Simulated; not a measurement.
**AlP (I-4m2): band-edge transport data**

Given:

```
CELL_PARAMETERS angstrom
      0.00000     2.79626     2.56832
      2.79626     0.00000     2.56832
      2.79626     2.79626     0.00000
ATOMIC_POSITIONS crystal
  Al 0.00000 0.00000 0.00000
  P  0.25000 0.25000 0.25000
```

These are PBE with spin-orbit coupling, rigid bands (plane waves, PAW) values and carry that method's errors. Condition of this run: uniaxial stress along [001] of 4.2 GPa (compression positive) (the target of the relaxation). How the cell was made: cell and atoms relaxed with PBEsol, then loaded as said.

| Item | Value |
|---|---|
| band gap | 1.05 eV |
| electron conductivity mass (300 K, dilute) | 0.30 (x), 0.30 (y), 0.86 (z) mₑ |
| hole conductivity mass (300 K, dilute) | 0.61 (x), 0.61 (y), 0.34 (z) mₑ |
| effective density of states N_c (300 K) | 7.1e18 cm⁻³ |
| effective density of states N_v (300 K) | 8.2e18 cm⁻³ |
| density-of-states mass, electrons | 0.43 mₑ |
| density-of-states mass, holes | 0.47 mₑ |
| Seebeck coefficient, n-type 1e19 cm⁻³, 300 K | -192 μV/K |
| Seebeck coefficient, p-type 1e19 cm⁻³, 300 K | 225 μV/K |

Rigid bands; masses and Seebeck coefficients take one relaxation time τ for all states and one kind of carrier; polarons and phonon drag are left out. Geometry: cell and atoms relaxed with PBEsol.
